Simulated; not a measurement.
Consider PtS₂ in the CdI2 type structure (space group P-3m1, No. 164; a = 3.552 Å, c = 5.128 Å; layered, stacked along the Cartesian z axis).

Structures relaxed with the program, r2SCAN+rVV10, PAW, cutoff 500 eV, scalar-relativistic without spin-orbit coupling.

Base:

Simulated powder pattern, Co Kα, λ = 1.79026 Å (kinematic, ideal powder, no thermal factors, no anomalous dispersion; the 10 strongest lines at most, above 2 %, up to 2θ = 90°):

| 2θ (°) | I/Imax (%) | hkl |
|---|---|---|
| 20.11 | 86 | (001) |
| 33.83 | 48 | (100) |
| 39.67 | 100 | (011) |
| 54.06 | 54 | (012) |
| 60.53 | 25 | (110) |
| 64.46 | 25 | (111) |
| 73.61 | 19 | (103) |
| 74.83 | 17 | (201) |
| 75.63 | 7.7 | (112) |
| 85.47 | 16 | (202) |

Now apply this change: a hydrostatic pressure of 0.7 GPa.

Where do the lines fall after the change?


Simulated powder pattern, Co Kα, λ = 1.79026 Å (kinematic, ideal powder, no thermal factors, no anomalous dispersion; the 10 strongest lines at most, above 2 %, up to 2θ = 90°):

| 2θ (°) | I/Imax (%) | hkl |
|---|---|---|
| 20.66 | 80 | (001) |
| 33.82 | 49 | (100) |
| 39.96 | 100 | (011) |
| 55.01 | 51 | (012) |
| 60.50 | 25 | (110) |
| 64.65 | 25 | (111) |
| 74.99 | 17 | (201) |
| 75.42 | 18 | (103) |
| 76.40 | 7.5 | (112) |
| 86.22 | 16 | (202) |

The indices refer to the base's conventional cell; one index is shown for lines that coincide.

Load acts through the strain it causes; cell and atoms are relaxed under it. Stability against distortions was not tested.
